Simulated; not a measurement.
The reference is BN in the zinc blende structure (space group F-43m, No. 216; a = 3.625 Å). Axes: x, y, z lie along the cube axes.

All numbers come from Kohn–Sham DFT with the PBE functional, run with PAW and 420 eV plane waves, spin-orbit coupling left out.

Strains are applied to the cell and any free atomic positions relax; under biaxial strain the out-of-plane vector relaxes too.

One change was made to it. Results:

```csv
quantity,base,after
"valley order (the lowest conduction-band minima on the path, energy above the VBM, named in the base's zone)",X along ⟨100⟩ 4.46 eV,X along [010] 4.17 eV; X along [001] 4.82 eV
smallest direct gap,8.79 eV,8.78 eV
energy relative to the base (free energy F),0 meV/atom,+21 meV/atom
shortest interatomic distance,1.570 Å,1.549 Å
```

Q: Which of these changes matches the shifts?
A) biaxial strain +0.50 %, plane normal [001], relaxed out of plane
B) biaxial strain −1.50 %, plane normal [001], relaxed out of plane
C) biaxial strain −2.50 %, plane normal [001], relaxed out of plane

A: C, biaxial strain −2.50 %, plane normal [001], relaxed out of plane. For comparison, the valley order in the other runs: biaxial strain −1.50 %, plane normal [001], relaxed out of plane gives X along [010] 4.29 eV; X along [001] 4.67 eV; biaxial strain +0.50 %, plane normal [001], relaxed out of plane gives X along [001] 4.33 eV; X along [100] 4.45 eV.

No phonon test of stability was made.
